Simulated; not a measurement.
Consider MgSe in the rock salt structure (space group Fm-3m, No. 225; a = 5.472 Å). Axes: x, y, z lie along the cube axes.

Computed with r2SCAN (PAW, without spin-orbit coupling).

Now apply this change: uniaxial strain ε_zz = +2.50 %, all other strain components held at zero; the atoms relax in the strained cell.

Q: Predict the stress tensor and what it implies for the stiffness.

A: Stress of the strained cell less that of the base (GPa, compression positive):
```
  -0.88    0.00    0.00
   0.00   -0.88    0.00
   0.00    0.00   -2.68
```

Then −Δσ_ii/ε with ε = 0.0250 gives secant stiffness values (nonlinear terms included at this strain): C33 ≈ 107 GPa, C13 ≈ 35 GPa and C23 ≈ 35 GPa.

As a check, the harmonic strain energy −½ V₀ Δσ:ε is 4.3 meV/atom; the computed energy rise is 4.5 meV/atom.

No phonon test of stability was made.
